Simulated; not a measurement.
## Pulling apart fcc Pd on a (100) plane

A periodic column of 7 atoms of fcc Pd on a (100) plane, 13.8 Å high with a cross-section of 7.78 Å², is opened rigidly by δ between two planes (Pd and Pd) that lie 1.97 Å apart in the crystal; no atom relaxes. E is the energy per area over the closed crystal. It reaches 3.08 J/m² at δ = 3.5 Å and 3.103 J/m² at 7 Å, which is taken as W, the work of separation into unrelaxed faces. Rose's binding relation, made for metals, has E = W·[1 - (1 + t)·exp(-t)] with t = δ/λ, so each row gives a t, and t should be a line through zero in δ. At large t a small error in W moves t much: 1 % in W is about 0.05 at t = 3. Level of theory: PBE (plane waves to 420 eV, PAW). All rows share a 15×15×3 k mesh and Fermi-Dirac smearing of 0.1 eV (energies taken to zero smearing), without spin polarisation or spin-orbit coupling.

```csv
δ (Å),t,E (J/m²)
0.30,0.53,0.312
0.45,0.81,0.601
0.60,1.09,0.918
0.80,1.46,1.335
1.00,1.85,1.715
1.70,?,?
```

Task: Fit t against δ with a straight line, and predict the withheld value at δ = 1.70.

Result: With u = δ - 0.63, the rows have u = -0.33000, -0.18000, -0.03000, 0.17000, 0.37000. Means: u 0, t 1.148. About the means, the sum of products is 0.57930 and the sum of squares of u is 0.30800; the slope is their ratio. Least squares gives t = 1.148 + 1.881·u. Residuals (row less fit): 0.003, 0.001, -0.002, -0.008, 0.006; standard error 0.006 (degrees of freedom: 3). The slope gives λ = 0.53 Å, and the line's value at δ = 0 is -0.04, where the relation has zero. The relation's largest opening stress is W/(e·λ) = 3.103/(2.718 × 0.53) × 10 = 22 GPa; the steepest step between computed openings has 21 GPa. At the withheld row, u = 1.07000, so t = 1.148 + 1.881 × 1.07000 = 3.161. The calculation gives 3.28, 0.119 above the prediction (4.3 % of the range of t in the table). The row lies outside the fitted rows, so this is an extrapolation.

 Openings of 0.15, 1.3, 2.2 and 2.8 Å were run too and aren't shown. Only series are tabulated where E rises all the way to W of 0.6 J/m² or more and the shown t lie near a line through zero, so the table doesn't show how often the relation holds. Pd is near a magnetic instability, which these runs can't show.

In energy, the predicted t means E = 3.103 × [1 - (1 + 3.16)·exp(-3.16)] = 2.56 J/m², against 2.60 J/m² from the run.

Each row is one calculation, so residuals can be the form's limits or numerical noise.
